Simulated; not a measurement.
## Response to strain in Ge

Consider Ge in the diamond structure (space group Fd-3m, No. 227; a = 5.7622 Å). Axes: x, y, z lie along the cube axes.

Strains are applied to the cell and any free atomic positions relax; under biaxial strain the out-of-plane vector relaxes too.

Computed with PBE, no spin-orbit coupling, earlier PAW set.

Candidates:
(a) strain tensor (xx, yy, zz, yz, xz, xy) = (+1.46, +0.42, −1.92, −1.16, −0.89, +0.91) %
(b) uniaxial strain ε_xx = +4.28 %
(c) biaxial strain −2.08 %, plane normal [111], relaxed out of plane
(d) uniaxial strain ε_yy = −3.65 %
(e) biaxial strain +1.04 %, plane normal [001], relaxed out of plane

Notes on the quantities. energy relative to the base: free energy F.

Problem. Order them by energy relative to the base, highest first.

Solution. (b) uniaxial strain ε_xx = +4.28 % (+13 meV/atom), (d) uniaxial strain ε_yy = −3.65 % (+11 meV/atom), (c) biaxial strain −2.08 %, plane normal [111], relaxed out of plane (+9.9 meV/atom), (a) strain tensor (xx, yy, zz, yz, xz, xy) = (+1.46, +0.42, −1.92, −1.16, −0.89, +0.91) % (+7.6 meV/atom), (e) biaxial strain +1.04 %, plane normal [001], relaxed out of plane (+1.8 meV/atom)

Stability against distortions was not tested.
